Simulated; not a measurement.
# What biaxial strain −4.89 %, plane normal [001], relaxed out of plane does to WSe2

Take WSe$_{2}$ in the 2H-MoS2 type structure (space group P6_3/mmc, No. 194; a = 3.300 Å, c = 13.151 Å; layered, stacked along the Cartesian z axis) as the base. Axes: x lies along a and z along c of the hexagonal cell.

The change: biaxial strain −4.89 %, plane normal [001], relaxed out of plane (Cartesian); in-plane vectors clamped, the third vector and the atoms free.

Level of theory: plane-wave PAW DFT at the r2SCAN+rVV10 level (unnamed code 500 eV), scalar-relativistic without spin-orbit coupling. Γ-centred 11×11×3 mesh, Fermi–Dirac width 0.05 eV.

The volume per atom decreases by 1.54 Å³ to 19.13 Å³ and the space group remains P6_3/mmc (No. 194). The shortest interatomic distance decreases by 0.0274 Å, from 2.531 Å to 2.503 Å and the pressure (mean of the normal stresses, compression positive) grows by 9.46 GPa (-0.01 GPa → 9.45 GPa). The band gap falls by 0.07 eV to 1.05 eV and the gap stays indirect: the valence-band edge moves from Γ to K, while the conduction-band edge stays at the same mesh point on the Γ–K line, a little over halfway to K. The smallest direct gap grows by 0.16 eV, from 1.61 eV to 1.77 eV and the width of the top valence band shrinks by 0.37 eV, from 1.58 eV to 1.21 eV. The hole mass changes from 0.96 mₑ along c, 0.77 mₑ across (at Γ) to 1.0 mₑ out of plane, 0.52 mₑ in plane (at K) and the out-of-plane strain comes out as +2.32 %. The ratio −ε⊥/ε∥ comes out as 0.47 and the mean in-plane stress (compression positive) comes out as +14.2 GPa.

Spin-orbit coupling, missing from the scalar runs, can matter with W. Masses are band curvatures over ±0.01 Å⁻¹ around the edge. No phonon test of stability was made.
